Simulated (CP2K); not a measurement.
A working CP2K input for ZnSnP2 (I-42d, 8 atoms in the cell) (DFT PBEsol, GPW, DZVP-MOLOPT-SR-GTH basis, GTH-PBE potentials (GTH_POTENTIALS)):

```
&GLOBAL
  PROJECT znsnp2
  RUN_TYPE ENERGY_FORCE
  PRINT_LEVEL MEDIUM
&END GLOBAL
&FORCE_EVAL
  METHOD Quickstep
  STRESS_TENSOR ANALYTICAL
  &DFT
    BASIS_SET_FILE_NAME BASIS_MOLOPT
    POTENTIAL_FILE_NAME GTH_POTENTIALS
    &QS
      METHOD GPW
      EPS_DEFAULT 1E-11
    &END QS
    &MGRID
      CUTOFF 600
      REL_CUTOFF 40
      NGRIDS 5
    &END MGRID
    &SCF
      SCF_GUESS ATOMIC
      EPS_SCF 1E-7
      MAX_SCF 100
      ADDED_MOS 9
      &DIAGONALIZATION
        ALGORITHM STANDARD
      &END DIAGONALIZATION
      &MIXING
        METHOD BROYDEN_MIXING
        ALPHA 0.2
        NBUFFER 12
        BETA 1
      &END MIXING
    &END SCF
    &KPOINTS
      SCHEME MONKHORST-PACK 5 5 5
    &END KPOINTS
    &XC
      &XC_FUNCTIONAL
        &PBE
          PARAMETRIZATION PBESOL
        &END PBE
      &END XC_FUNCTIONAL
    &END XC
    &PRINT
      &MO
        EIGENVALUES T
        OCCUPATION_NUMBERS T
        NDIGITS 8
        FILENAME mo
        &EACH
          QS_SCF 0
        &END EACH
        ADD_LAST NUMERIC
      &END MO
      &MULLIKEN ON
      &END MULLIKEN
    &END PRINT
  &END DFT
  &SUBSYS
    &CELL
      A 6.93565900 0.00000000 0.00000000
      B 2.32786500 6.53333000 0.00000000
      C -4.63176200 -3.26666500 3.99737900
      PERIODIC XYZ
    &END CELL
    &COORD
      Zn       3.46782950     0.00000000     1.99868950
      Zn       0.00000000     0.00000000     0.00000000
      Sn       1.16393250     3.26666500     1.99868950
      Sn       4.63176200     3.26666500     0.00000000
      P        1.20719782     0.74682495     1.91322554
      P        4.67502732     0.74682495     0.08546396
      P        5.74044518     4.15317255     2.08415346
      P       -2.35914632     0.88650755     3.91191504
    &END COORD
    &KIND Zn
      BASIS_SET DZVP-MOLOPT-SR-GTH
      POTENTIAL GTH-PBE-q12
    &END KIND
    &KIND Sn
      BASIS_SET DZVP-MOLOPT-SR-GTH
      POTENTIAL GTH-PBE-q4
    &END KIND
    &KIND P
      BASIS_SET DZVP-MOLOPT-SR-GTH
      POTENTIAL GTH-PBE-q5
    &END KIND
  &END SUBSYS
  &PRINT
    &FORCES ON
    &END FORCES
    &STRESS_TENSOR ON
    &END STRESS_TENSOR
  &END PRINT
&END FORCE_EVAL
```

The run converged in 18 iterations: free energy E − TS -4193.0249 eV; top of the valence band (on the code's own zero) 4.21 eV; gap on the k-point mesh 0.83 eV; pressure 1.00 GPa; largest force (vector length) 0.342 eV/Å. Each of these slips is then made, one at a time:

(1)
```diff
-    &KPOINTS
-      SCHEME MONKHORST-PACK 5 5 5
-    &END KPOINTS
```

(2)
```diff
+      MULTIPLE_UNIT_CELL 2 1 1
```

Q: How does each altered input end?

A: 
(1) A single k-point for a small cell. The run converged in 18 iterations without an error; against the sound input the free energy goes up by 424 meV/atom, the pressure goes from 1.00 to 1.48 GPa, the largest force goes from 0.342 to 0.053 eV/Å and the gap on the mesh goes from 0.831 to 0.746 eV. The full log also holds: “WARNING in fm/cp_fm_elpa.F:518 :: Setting real_kernel for ELPA failed”.

(2) A cell multiplied without its atoms. The run converged in 33 iterations without an error; against the sound input the free energy goes up by 755 meV/atom, the pressure goes from 1.00 to -0.66 GPa, the largest force goes from 0.342 to 1.604 eV/Å and the gap on the mesh goes from 0.831 to 0.077 eV.

The starting cell comes from a database of computed structures (which also holds hypothetical and non-ambient phases and stackings), without a prior relaxation at this level. Its lattice was rescaled by a random factor within 2.5 % of one. Values carry the incompleteness of an atom-centred basis. The potentials were made for another functional than the one used.

Left out of this page: 1 run of the series stopped by limits of time or memory; 4 runs of the series outside the window shown, repeating another row's setting, or not comparable.
